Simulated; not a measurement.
The reference is K in the bcc (W type) structure (space group Im-3m, No. 229; a = 5.279 Å).

Structures relaxed with PBE (plane waves to 420 eV, PAW, without spin-orbit coupling).

Base:

Simulated powder pattern, Mo Kα, λ = 0.71073 Å (kinematic, ideal powder, no thermal factors, no anomalous dispersion; the 14 strongest lines at most, above 2 %, up to 2θ = 40°):

```
2θ (°)  I/Imax (%)    hkl
------  ----------  -----
10.92          100  (110)
15.47           20  (200)
18.98           43  (211)
21.95           13  (220)
24.58           19  (310)
26.97          4.5  (222)
29.17           21  (321)
31.24          2.0  (400)
33.19          9.9  (411)
35.04          5.5  (420)
36.81          4.6  (332)
38.51          4.0  (422)
```

It is then changed as follows: Rb replaces 33.3 % of the K, ordered in a cell of 3 atoms (starting symmetry P-3m1) and fully relaxed.

Starting cell:

```xyz
3
Lattice="-2.7087 2.7087 2.7087 -5.4174 -5.4174 0.0000 5.4174 0.0000 5.4174" Properties=species:S:1:pos:R:3 pbc="T T T"
K      0.0000     0.0000     0.0000
K      0.0000     0.0000     5.4174
Rb    -2.7087    -2.7087     2.7087
```

Task: Where do the lines fall after the change?

Result: 
Simulated powder pattern, Mo Kα, λ = 0.71073 Å (kinematic, ideal powder, no thermal factors, no anomalous dispersion; the 14 strongest lines at most, above 2 %, up to 2θ = 40°):

| 2θ (°) | I/Imax (%) | hkl |
|---|---|---|
| 6.16 | 21 | (100) |
| 10.61 | 100 | (101) |
| 10.68 | 91 | (110) |
| 15.08 | 41 | (021) |
| 18.39 | 23 | (012) |
| 18.51 | 46 | (211) |
| 18.55 | 21 | (300) |
| 21.32 | 15 | (202) |
| 21.46 | 14 | (220) |
| 23.90 | 21 | (122) |
| 23.99 | 21 | (131) |
| 28.27 | 11 | (113) |
| 28.40 | 12 | (312) |
| 28.48 | 12 | (321) |

The indices refer to each structure's own conventional cell; one index is shown for lines that coincide. The space group is now P-3m1 (No. 164).

These are small ordered cells, not random alloys; other orderings at the same x differ. No phonon test of stability was made. The final runs are not spin-polarised. An odd electron count without spin: RbK2.

The program is a code for electronic structure.
